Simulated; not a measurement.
TlBr, response to strain

Start from TlBr in the CsCl type structure (space group Pm-3m, No. 221).

```
CELL_PARAMETERS angstrom
      3.83953     0.00000     0.00000
      0.00000     3.83953     0.00000
      0.00000     0.00000     3.83953
ATOMIC_POSITIONS crystal
  Tl 0.00000 0.00000 0.00000
  Br 0.50000 0.50000 0.50000
```

Cartesian axes are those of the cell as printed.

Strains are applied to the cell and any free atomic positions relax.

Level of theory: LDA, no SOC.

Candidates:
(a) uniaxial strain ε_zz = +2.00 %
(b) uniaxial strain ε_zz = +1.00 %
(c) uniaxial strain ε_zz = +2.50 %
(d) uniaxial strain ε_zz = +3.00 %

Notes on the quantities. energy relative to the base: free energy F.

Question: Order them by energy relative to the base, highest first.

Answer: (d) uniaxial strain ε_zz = +3.00 % (+3.8 meV/atom), (c) uniaxial strain ε_zz = +2.50 % (+2.7 meV/atom), (a) uniaxial strain ε_zz = +2.00 % (+1.7 meV/atom), (b) uniaxial strain ε_zz = +1.00 % (+0.5 meV/atom)

No phonon test of stability was made.
